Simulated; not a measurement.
The parent structure is GaAs in the zinc blende structure (space group F-43m, No. 216; a = 5.659 Å).

Perturbation: every As is replaced by P, then cell and atoms are relaxed.

Levels (PAW): PBEsol (420 eV, scalar-relativistic without spin-orbit coupling); r2SCAN (500 eV, scalar-relativistic without spin-orbit coupling); HSE06 (420 eV, no SOC).

One geometry, relaxed with PBEsol, under each level:

Notes on the quantities. hole mass: degenerate bands, along [100].

| level | band gap | lowest conduction level above the VBM at special points | electron mass | hole mass | pressure |
|---|---|---|---|---|---|
| PBEsol | 1.45 eV | X 1.50 eV; L 1.60 eV; Γ 1.80 eV; U 2.06 eV | 1.2 mₑ along k, 0.23 mₑ across (off the special points) | 0.11, 0.37, 0.37 mₑ (at Γ) | 0.0 kbar |
| r2SCAN | 1.83 eV | X 1.90 eV; L 2.07 eV; Γ 2.42 eV; U 2.46 eV | 1.1 mₑ along k, 0.23 mₑ across (off the special points) | 0.13, 0.37, 0.37 mₑ (at Γ) | 6.4 kbar |
| HSE06 | (withheld) | (withheld) | – | – | – |

**Question.** Give the withheld HSE06 results.

**Answer.** 
- HSE06, band gap: 2.24 eV
- HSE06, lowest conduction level above the VBM at special points: X 2.27 eV; L 2.53 eV; Γ 2.85 eV

Single points use the geometry relaxed with PBEsol. Their cutoffs differ, which shifts pressures a little. HSE06 was sampled on its mesh, a few special points and the semilocal edge points, so its gap is an upper bound. Masses are band curvatures over ±0.01 Å⁻¹ around the edge. Along k means along the line from Γ to the band edge. No phonon test of stability was made.
